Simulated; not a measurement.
The parent structure is ZrO2 in the anatase structure (space group I4_1/amd, No. 141; a = 3.9989 Å, c = 10.6499 Å; a cell from a computed database, its experimental status unchecked).

Computed with PBEsol, PAW, 420 eV (no SOC).

Before the change:

Gap between the host's bands: 3.90 eV
Gap character: indirect, M → Γ

Modification: electron doping at 5.0×10^21 cm⁻³ (0.426 per primitive cell of two formula units), with a uniform compensating background, the atoms relaxed at fixed cell, and a 300 K Fermi–Dirac width.

**Question.** How does this affect the gap between the host's bands, Fermi level from band edge and gap character?

**Answer.** The gap between the host's bands goes up by 0.14 eV (3.90 eV → 4.04 eV); the Fermi level relative to the doped band's edge (positive inside the band; to 0.05 eV) is +0.95 eV; the gap character stays indirect, M → Γ.

Carriers are added with a uniform compensating background; total energy and stress of such cells depend on the potential's zero and are not compared; many-body gap narrowing is missing at this level. Stability against distortions was not tested. This is not the structure that ZrO2 has at room temperature and ambient pressure.
